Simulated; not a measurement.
The reference is CaS in the rock salt structure (space group Fm-3m, No. 225; a = 5.7120 Å). Axes: x, y, z lie along the cube axes.

Level of theory: PBE, no spin-orbit coupling.

Now apply this change: the cell is compressed by 0.50 % along z with no lateral relaxation; the atoms relax in the strained cell.

Problem. Predict the stress tensor and what it implies for the stiffness.

Solution. Stress of the strained cell less that of the base (GPa, compression positive):
```
   0.12    0.00    0.00
   0.00    0.12    0.00
   0.00    0.00    0.64
```

Then −Δσ_ii/ε with ε = -0.0050 gives relaxed-ion elastic constants: C33 ≈ 127 GPa.

Stability against distortions was not tested.
